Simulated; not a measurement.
## PBE against r2SCAN: Li, uniaxial strain ε_yy = −0.74 %

Start from Li in the bcc (W type) structure (space group Im-3m, No. 229; a = 3.4348 Å; relaxed with 0.1 eV smearing). Axes: x, y, z lie along the cube axes.

(Cell as relaxed with PBE.)

Levels (PAW, earlier PAW set): PBE (420 eV, spin-orbit coupling left out); r2SCAN (500 eV, no SOC).

Each level relaxes its own structure.

| base | PBE | r2SCAN |
|---|---|---|
| volume per atom | 20.26 Å³ | 21.00 Å³ |
| lattice parameter a | 6.491 bohr | 6.569 bohr |
| band gap | zero | zero |

Now apply this change: the cell is compressed by 0.74 % along y with no lateral relaxation, atoms relaxed at fixed cell.

```csv
quantity,PBE,r2SCAN
energy relative to the base (free energy F),+0.1 meV/atom,(withheld)
shortest interatomic distance,5.607 bohr,(withheld)
"pressure (mean of the normal stresses, compression positive)",0.1 GPa,(withheld)
```

What does r2SCAN give?


- energy relative to the base (free energy F), r2SCAN: +0.1 meV/atom
- shortest interatomic distance, r2SCAN: 5.675 bohr
- pressure (mean of the normal stresses, compression positive), r2SCAN: 0.1 GPa

PBE's shortest interatomic distance lies 0.068 bohr below r2SCAN's (1.2 %); the two agree on the energy relative to the base and pressure. Neither level is exact; r2SCAN is the comparison here, not a measurement.

Whether these cells are dynamically stable was not tested.
